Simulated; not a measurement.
## Thickness series in RbCl

The parent structure is RbCl in the rock salt structure (space group Fm-3m, No. 225; a = 6.698 Å). Axes: x, y, z lie along the cube axes.

Free-standing slabs (2 atom(s) a layer) normal to the z axis with 15 Å of vacuum; in-plane cell held at bulk.

Levels (PAW): PBE (420 eV, no spin-orbit coupling); r2SCAN (500 eV, no spin-orbit coupling).

The base cell above is that of PBE; each level relaxes its own structures.

```csv
case,"band gap, PBE","band gap, r2SCAN"
1 layer,4.44 eV,5.35 eV
2 layers,4.70 eV,5.51 eV
3 layers,4.69 eV,5.49 eV
4 layers,4.70 eV,5.49 eV
5 layers,4.71 eV,5.48 eV
6 layers,4.71 eV,5.48 eV
7 layers,4.71 eV,5.47 eV
```

PBE lies below r2SCAN in every row, by roughly 0.8 eV to 0.9 eV. From 2 layers on, both gaps are nearly flat: r2SCAN's falls slightly with thickness, while PBE's does not.

Whether these cells are dynamically stable was not tested.
